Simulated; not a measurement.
# Step by step: energy of configuration A over configuration B

We look at the energy of configuration A over configuration B. The value is E(A) − E(B).

A: a slab of TiO2 (rutile, P4₂/mnm) cut along (110), 83 atoms, rectangular cell of 8.86 × 13.03 Å (115.5 Å²), symmetry P1 within 0.02 Å, 10.9 Å thick under 16 Å of vacuum, in-plane vectors held at the crystal's; planes from bottom to top: O6 | Ti12O12 | O6 × 2 | Ti12O12 | F11 | Cl | Cl3 | Si | F, its two faces unlike (dipole correction applied); added, foreign or displaced atoms, above the top plane: five times F bound to 2 Ti at 1.95 Å; four times F bound to 1 Ti at 1.80 Å; F bound to 1 Ti at 1.79 Å; F bound to 2 Ti at 1.96 Å; Cl bound to 1 Ti at 2.27 Å; SiCl3F with no bond to the solid, its nearest contact Cl···Ti 4.30 Å; spin state with PBE: run without spin.

B: a slab of TiO2 (rutile, P4₂/mnm) cut along (110), 83 atoms, rectangular cell of 8.86 × 13.03 Å (115.5 Å²), symmetry P1 within 0.02 Å, 11.4 Å thick under 15 Å of vacuum, in-plane vectors held at the crystal's; planes from bottom to top: O6 | Ti12O12 | O6 × 2 | Ti12O12 | F12 | Cl3 | Si | Cl, its two faces unlike (dipole correction applied); added, foreign or displaced atoms, above the top plane: three times F bound to 2 Ti at 1.95–1.97 Å; six times F bound to 1 Ti at 1.80 Å; two times F bound to 2 Ti at 1.95–1.96 Å; F bound to 2 Ti at 1.95 Å; SiCl4 with no bond to the solid, its nearest contact Cl···Ti 4.26 Å; spin state with PBE: run without spin.

The program with PAW potentials; structures come from PBE+D3(BJ) relaxations, nuclei static, no net charge. The program runs with its default PAW set. Other levels take these structures. The lattices are those relaxed with PBE+D3(BJ), so at other levels the solids can be strained, which adds to the spread. Larger cells are relaxed from a start prepared with the learned potential CHGNet, on a coarser mesh till forces fall under 0.03 eV/Å, which some starts already meet. The PAW files were made for PBE and serve at the other functionals too. Space groups of crystals are read within 0.01 Å.

Total energies of the cells in eV, at zero smearing width. They compare only within one column; the weights balance every element.

```
cell                                       atoms  weight    PBE+D3(BJ)          RPBE
-----------------------------------------  -----  ------  ------------  ------------
A: TiO2(110) slab with Cl + 11 F + SiCl3F     83      +1  -98593.56378  -98801.16580
B: TiO2(110) slab with 12 F + SiCl4           83      −1  -98593.30814  -98801.12834
```

PBE+D3(BJ): (-98593.56378) − (-98593.30814) = -0.256 eV.

RPBE: (-98801.16580) − (-98801.12834) = -0.037 eV.
